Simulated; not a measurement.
A structure of rock-salt HfN (0 0 1) on 3C silicon carbide (0 0 1) (film strained to the substrate, faces as cut) off equilibrium:

```yaml
crystal:
  lattice:
    - [3.09713, 0.00000, 0.06476]
    - [0.00000, 3.09713, 0.01374]
    - [-0.82508, -0.15972, 23.20299]
  atoms:
    - { symbol: C, position: [0.12079, 0.50570, 0.10497] }
    - { symbol: C, position: [0.13519, 0.51221, 0.29335] }
    - { symbol: C, position: [0.62602, 0.00949, 0.19874] }
    - { symbol: C, position: [0.15739, 0.50533, 0.48180] }
    - { symbol: C, position: [0.64610, 0.01205, 0.38809] }
    - { symbol: Si, position: [0.12086, 0.00750, 0.15278] }
    - { symbol: Si, position: [0.61821, 0.51892, 0.05846] }
    - { symbol: Si, position: [0.14052, 0.01331, 0.34041] }
    - { symbol: Si, position: [0.62979, 0.51057, 0.24624] }
    - { symbol: Si, position: [0.15931, 0.00052, 0.52857] }
    - { symbol: Si, position: [0.65172, 0.51322, 0.43396] }
    - { symbol: Hf, position: [0.64297, 0.16909, 0.74452] }
    - { symbol: Hf, position: [0.13337, 0.67042, 0.63748] }
    - { symbol: Hf, position: [0.65356, 0.16874, 0.95359] }
    - { symbol: Hf, position: [0.14765, 0.66895, 0.84568] }
    - { symbol: N, position: [0.14335, 0.66941, 0.74131] }
    - { symbol: N, position: [0.63590, 0.17159, 0.65057] }
    - { symbol: N, position: [0.15191, 0.66959, 0.93909] }
    - { symbol: N, position: [0.64718, 0.16908, 0.84866] }
```

Level of theory: PBE (plane waves to 420 eV, PAW). Scalar-relativistic, without spin–orbit coupling; the runs are not spin-polarised. Its k-point mesh 10×10×1, Fermi–Dirac width 0.05 eV.

Problem. What forces act on the atoms (eV/Å, in the order given), and what is the pressure?

Solution. 
| atom | Fx | Fy | Fz |
|---|---|---|---|
| C1 | 0.043 | 0.355 | 0.559 |
| C2 | -0.001 | -0.009 | 0.022 |
| C3 | -0.025 | 0.036 | 0.523 |
| C4 | -0.019 | -0.163 | -0.640 |
| C5 | 0.004 | 0.019 | -0.536 |
| Si6 | 0.120 | -0.020 | -0.637 |
| Si7 | -0.054 | 0.122 | 0.120 |
| Si8 | 0.013 | -0.072 | 0.114 |
| Si9 | 0.047 | -0.011 | -0.105 |
| Si10 | 0.025 | 0.102 | -0.230 |
| Si11 | -0.018 | -0.228 | 0.619 |
| Hf12 | -0.028 | 0.061 | 0.170 |
| Hf13 | -0.043 | 0.172 | 0.390 |
| Hf14 | -0.004 | -0.474 | -0.304 |
| Hf15 | -0.014 | 0.010 | -0.213 |
| N16 | -0.028 | -0.005 | -0.099 |
| N17 | 0.008 | 0.101 | 0.159 |
| N18 | -0.057 | -0.007 | 0.126 |
| N19 | 0.031 | 0.007 | -0.038 |

Pressure: 4.65 GPa.
